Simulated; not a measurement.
Structures of equal composition on the (111)B surface of 3C silicon carbide (C plane on top): (√3x√3)R30° C adatom at H3; (√3x√3)R30° C adatom at T4. The slabs share one bottom face, and each structure is named by its start. These are constructed structures in small cells; real faces may alloy, dewet or reconstruct in larger ones, and not all known structures of the face are among them. Slabs of about 11 Å with all that they carry, Fermi-Dirac smearing of 0.025 eV. Bottom of the slabs: H caps. Relaxed from the named starts with such symmetry as they have, on meshes of like density; energies extrapolated to zero smearing; no spin-orbit coupling, no U. Spin-polarised runs, if any, are marked in brackets, and their order is one that fits the cell; the others ran without spin. Where a second, spin-polarised start was run, the lower counts.

Host crystal: 3C silicon carbide, with a band gap (PBE, scalar-relativistic without spin-orbit coupling).

Computed with PBE (plane waves to 420 eV, PAW).

Question: Rank these by energy per 1x1 cell (lowest first), as PBE gives it.

Answer: (√3x√3)R30° C adatom at T4 (0.000 eV (3 C–C bonds formed) [spin, 1.0 μB a cell], gap 0.73 eV on the mesh), (√3x√3)R30° C adatom at H3 (0.157 eV (3 C–C bonds formed) [spin start, no net moment], no gap over 0.04 eV on the mesh)
